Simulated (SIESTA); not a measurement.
SIESTA on MgFe4O6 (R3, 11 atoms in the cell)

The first run did not converge. Several remedies were tried. Method: DFT, GGA PBEsol+U, numerical atomic orbitals DZP, PseudoDojo PBEsol standard norm-conserving potentials (rewritten from UPF to PSML).

Input:

```
# files in the folder: Mg.psml Fe.psml O.psml (PseudoDojo PBEsol standard)
SystemName  Mg(Fe2O3)2
SystemLabel siesta

NumberOfAtoms                11
NumberOfSpecies              3
%block ChemicalSpeciesLabel
  1 12 Mg
  2 26 Fe
  3 8 O
%endblock ChemicalSpeciesLabel
LatticeConstant              1.0 Ang
%block LatticeVectors
     2.671170000    1.542201000    4.928427000
    -2.671170000    1.542201000    4.928427000
     0.000000000   -3.084401000    4.928427000
%endblock LatticeVectors
AtomicCoordinatesFormat      Ang
%block AtomicCoordinatesAndAtomicSpecies
     0.000000000    0.000000249    3.684935584  1
    -0.000000000    0.000000475    7.023200684  2
     0.000000000    0.000000025    0.375398285  2
    -0.000000000    0.000000660    9.753598526  2
     0.000000000    0.000000840   12.423879416  2
     1.694964212   -0.146693544    8.622677311  3
    -0.720441261    1.541229663    8.622677311  3
    -0.974522951   -1.394534370    8.622677311  3
     0.792963526    1.710516864    6.161667288  3
    -1.877832510   -0.168531272    6.161667288  3
     1.084868984   -1.541984342    6.161667288  3
%endblock AtomicCoordinatesAndAtomicSpecies

XC.functional                GGA
XC.authors                   PBEsol
PAO.BasisSize                DZP
PAO.EnergyShift              0.01 Ry
MeshCutoff                   400 Ry
%block kgrid.MonkhorstPack
    3   0   0  0.0
    0   3   0  0.0
    0   0   3  0.0
%endblock kgrid.MonkhorstPack
OccupationFunction           FD
ElectronicTemperature        50.0 meV
Spin                         polarized
%block DM.InitSpin
  1 +0.00
  2 +4.00
  3 +4.00
  4 +4.00
  5 +4.00
  6 +0.00
  7 +0.00
  8 +0.00
  9 +0.00
  10 +0.00
  11 +0.00
%endblock DM.InitSpin
DFTU.ProjectorGenerationMethod 2
DFTU.CutoffNorm              0.9
DFTU.FirstIteration          true
%block DFTU.proj
  Fe 1
  n=3 2
  5.30 0.00
  0.00 0.00
%endblock DFTU.proj

MaxSCFIterations             150
SCF.Mixer.Method             Broyden
SCF.Mixer.Weight             0.1
SCF.Mixer.History            6
SCF.DM.Tolerance             1.0E-05
Diag.ParallelOverK           true
WriteForces                  true
Charge.Mulliken              end
```

Log, with long lists cut:

```
        iscf     Eharris(eV)        E_KS(eV)     FreeEng(eV)     dDmax    Ef(eV) dHmax(eV)
   scf:    1   -17797.646736   -17876.512392   -17876.533190  0.729392 -0.421976 20.999553
     spin moment: {S} , |S| = {        0.0        0.0   19.11140 }    19.11140
   scf:    2   -17920.832737   -17900.719942   -17900.744620  0.615341 -0.978663 14.247367
     spin moment: {S} , |S| = {        0.0        0.0   18.64544 }    18.64544
   scf:    3   -17920.686477   -17918.827685   -17918.865237  0.441205 -2.730471  4.031151
     spin moment: {S} , |S| = {        0.0        0.0   18.00090 }    18.00090
   scf:    4   -17919.499230   -17919.171804   -17919.206149  0.034131 -2.686205  3.268425
   [... lines left out ...]
hubbard_term: recalculating Hamiltonian
   scf:  148   -17919.816101   -17919.814713   -17919.816821  0.001840 -3.638712  0.264288
     spin moment: {S} , |S| = {        0.0        0.0   18.00000 }    18.00000
   scf:  149   -17919.814565   -17919.826057   -17919.828757  0.016070 -3.651298  0.324931
     spin moment: {S} , |S| = {        0.0        0.0   18.00000 }    18.00000
hubbard_term: recalculating local occupations   56
hubbard_term: maximum change in local occup.    0.010718
hubbard_term: recalculating Hamiltonian
   scf:  150   -17919.806192   -17919.805357   -17919.808008  0.001228 -3.649981  0.262003
     spin moment: {S} , |S| = {        0.0        0.0   18.00000 }    18.00000
SCF_NOT_CONV: SCF did not converge in maximum number of steps (required).
SCF_NOT_CONV: SCF did not converge in maximum number of steps (required).
Geom step, scf iteration, dDmax, dHmax:    0   150      0.001228     0.019257
Geom step, scf iteration, dDmax, dHmax:    0   150      0.001228     0.019257

ABNORMAL_TERMINATION
ABNORMAL_TERMINATION
Stopping Program from Node:    0
Stopping Program from Node:    0
```

Question: Which changes of the SCF settings fix it?

Answer: This is not unique. Any one of three changes to the mixer worked: SCF.Mixer.History: 6 → 3, SCF.Mixer.History: 6 → 5, or SCF.Mixer.Weight: 0.1 → 0.3. MaxSCFIterations was also raised from 150 to 300 in each run, but this wasn't needed, as all three converged in fewer than 150 iterations.

```tsv
change	ending	iterations	energy (eV/atom)	net moment (μB/atom)
MaxSCFIterations: 150 → 300; SCF.Mixer.History: 6 → 3	converged	91	-1629.0771	1.64
MaxSCFIterations: 150 → 300; SCF.Mixer.Weight: 0.1 → 0.3	converged	114	-1629.0771	1.64
MaxSCFIterations: 150 → 300; SCF.Mixer.History: 6 → 5	converged	83	-1629.0771	1.64
```

The starting cell comes from a database of computed structures (which also holds hypothetical and non-ambient phases and stackings), without a prior relaxation at this level. All Fe moments were started parallel (ferromagnetic), and no other magnetic order is compared here, so the energy needn't be that of the ground state.
